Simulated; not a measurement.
**One structure in several materials: (100) film, 6 layers, bare, biaxial strain +3.0 %**

Level of theory: PBE (plane waves to 420 eV, PAW).

Model cells with vacuum, each cut from its own PBE crystal and relaxed in the symmetry of the start; in-plane lattice held, smallest surface cell. Spin was allowed only where a name says so.

No spin-orbit coupling.

```tsv
material	gap (eV)
SrO (rock salt)	?
KCl (rock salt)	?
LiH (rock salt)	2.68
PbS (rock salt)	1.31
```

### Question
What belongs in the gaps?

### Answer

- SrO (rock salt), gap (eV): 2.54
- KCl (rock salt), gap (eV): 4.80
